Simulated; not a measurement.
A geometry from early in the relaxation of the (10-12) surface of hcp Zn in its 1x1 cell, outermost plane spacing 1.13 Å in the ideal cut (one of several cuts of this face).

```xyz
14
Lattice="2.6385 0.0000 0.0000 0.0000 6.8296 0.0000 0.0000 0.0000 27.5000" Properties=species:S:1:pos:R:3 pbc="T T T"
Zn     1.3192     3.3383     8.0899
Zn     0.0000     5.7338     9.2219
Zn     0.0000     1.8093     9.7879
Zn     1.3192     4.2048    10.9199
Zn     1.3192     0.2803    11.4859
Zn     0.0000     2.6758    12.6180
Zn     0.0000     5.5809    13.1840
Zn     1.3192     1.1468    14.3160
Zn     1.3192     4.0519    14.8820
Zn     0.0000     6.4474    16.0141
Zn     0.0000     2.5229    16.5801
Zn     1.3192     4.9184    17.7121
Zn     1.3192     0.9939    18.2781
Zn     0.0000     3.3893    19.4102
```

Slab: 14 atoms, 11.3 Å thick at the start; k 14x6x1, smearing 0.1 eV, dipole-corrected; one frame; start symmetry kept, larger cells not searched; no spin, no spin-orbit, no U.

Question: Which of the free atoms feel forces over three tenths of the largest in PBE, and what are they?

Answer: 

| atom | Fx (eV/Å) | Fy | Fz |
|---|---|---|---|
| Zn1 | 0.00 | 0.32 | 0.05 |
| Zn14 | 0.00 | -0.32 | -0.05 |
| Zn4 | 0.00 | -0.15 | 0.20 |
| Zn11 | 0.00 | 0.15 | -0.20 |
| Zn2 | 0.00 | -0.04 | -0.18 |
| Zn13 | 0.00 | 0.04 | 0.18 |
| Zn3 | 0.00 | -0.05 | -0.11 |
| Zn12 | 0.00 | 0.05 | 0.11 |
| Zn5 | 0.00 | 0.03 | -0.10 |
| Zn7 | 0.00 | 0.00 | -0.11 |
| Zn8 | 0.00 | 0.00 | 0.11 |
| Zn10 | 0.00 | -0.03 | 0.10 |
